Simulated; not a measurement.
## Ge (space group P6_3/mmc, No. 194; a cell from a computed database, its experimental status unchecked)

```yaml
crystal:
  lattice:
    - [4.06725, 0.00000, 0.00000]
    - [-2.03362, 3.52234, 0.00000]
    - [0.00000, 0.00000, 13.33590]
  atoms:
    - { symbol: Ge, position: [0.00000, 0.00000, 0.40676] }
    - { symbol: Ge, position: [0.00000, 0.00000, 0.59324] }
    - { symbol: Ge, position: [0.00000, 0.00000, 0.90676] }
    - { symbol: Ge, position: [0.00000, 0.00000, 0.09324] }
    - { symbol: Ge, position: [0.33333, 0.66667, 0.34420] }
    - { symbol: Ge, position: [0.66667, 0.33333, 0.65580] }
    - { symbol: Ge, position: [0.66667, 0.33333, 0.84420] }
    - { symbol: Ge, position: [0.33333, 0.66667, 0.15580] }
```

Calculations: unnamed code, PBE, PAW, cutoff 420 eV, spin-orbit coupling left out, earlier PAW set. k-mesh 9×9×3 (Γ-centred); smearing 0.05 eV (Fermi–Dirac).

| Property | Value |
|---|---|
| Volume per atom | 23.88 Å³ |
| Density | 5.05 g/cm³ |
| Band gap | zero |
| Total energy | -4294.981 eV/atom (σ→0; compares only within this code and set-up) |

No phonon test of stability was made. This is not the structure that Ge has at room temperature and ambient pressure. The zero or small gap of Ge can change with the level of theory.
